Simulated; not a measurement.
**TaC, response to strain and stress**

Start from TaC in the rock salt structure (space group Fm-3m, No. 225; a = 4.462 Å; relaxed with 0.1 eV smearing). Axes: x, y, z lie along the cube axes.

Atoms relax in every strained cell; under biaxial strain the out-of-plane vector relaxes, under stress the whole cell.

All numbers come from an electronic-structure code, r2SCAN, PAW, cutoff 500 eV, scalar-relativistic without spin-orbit coupling.

### Question
Which space group does the crystal have under each of these loads?
A. 8 GPa uniaxial compression along x
B. isotropic strain +1.74 %
C. biaxial strain +4.61 %, plane normal [111]
D. tensor shear ε_xy = −0.62 %
E. 5 GPa uniaxial tension along z

### Answer
Computed: 5 GPa uniaxial tension along z: I4/mmm (No. 139); 8 GPa uniaxial compression along x: I4/mmm (No. 139); tensor shear ε_xy = −0.62 %: Immm (No. 71); biaxial strain +4.61 %, plane normal [111]: R-3m (No. 166); isotropic strain +1.74 %: Fm-3m (No. 225)

Relaxations keep the symmetry that start and load share; stability was not tested.
